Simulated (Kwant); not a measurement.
Computed with Kwant: Hückel tight-binding model, one pz orbital an atom, one spin, coherent transport at 0 K. Conductance is in e²/h.

Model system: π system c1ccncc1 between two chain leads. The π system is taken as planar. Atoms are numbered from 0 in the order of the SMILES. Site energies (eV, carbon 0): [0.0, 0.0, 0.0, -1.5, 0.0, 0.0]. Bonds (i, j, β in eV): (0,1,-3) (1,2,-3) (2,3,-3) (3,4,-3) (4,5,-3) (5,0,-3). Leads: chains of hopping −4.5 eV, joined by −0.6 eV to atoms 0 and 1.

Site energies and bond integrals are typed Hückel values.

Sweep values stay those of the base run.

One input was changed, with this effect: transmission at E = 0 0.00071 → < 1e-12.

Q: Which change was it?
A) contacts moved from atoms [0, 1] to [1, 5]
B) contacts moved from atoms [0, 1] to [1, 4]
C) contacts moved from atoms [0, 1] to [2, 4]
D) contacts moved from atoms [0, 1] to [0, 2]
E) contacts moved from atoms [0, 1] to [1, 2]

A: A, contacts moved from atoms [0, 1] to [1, 5]
